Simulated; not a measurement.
**A computed series for BaS: response to strain**

Take BaS in the rock salt structure (space group Fm-3m, No. 225; a = 6.331 Å) as the base. Axes: x, y, z lie along the cube axes.

Strains are applied to the cell and any free atomic positions relax.

Method: PBEsol, spin-orbit coupling left out.

Notes on the quantities. energy relative to the base: free energy F.

| uniaxial strain ε_zz (%) | energy relative to the base (meV/atom) |
|---|---|
| 0 | 0.0 |
| 0.5 | 0.2 |
| 1 | ? |
| 1.5 | 2.1 |
| 2 | 3.7 |
| 2.5 | 5.7 |
| 3 | 8.1 |

Problem. Fit ΔE = Aε² + Bε³ (ε in %) to the rows shown and predict the withheld row.

Solution. Least squares on the printed values gives A = 0.969 and B = -0.023 meV/atom (largest residual 0.0 meV/atom); this predicts 0.9 meV/atom, and the run gives 1.0 meV/atom, in agreement.

Whether these cells are dynamically stable was not tested.
